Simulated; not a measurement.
Si (diamond structure), cut as (100) film, 8 layers, dihydride; geometry relaxed with PBE. The relaxation kept the symmetry of its start, so a lower minimum of less symmetry isn't excluded. The in-plane lattice is held at the bulk value. With PBE the gap on the k-mesh of the run is 1.21 eV. k-points: Γ-centred 7×7×1 mesh; occupations: Fermi-Dirac, 0.020 eV; spin polarisation not allowed. No spin-orbit coupling.

### Question
What gap does HSE06 give on the same geometry and mesh?

### Answer
1.82 eV, wider by 0.60 eV.
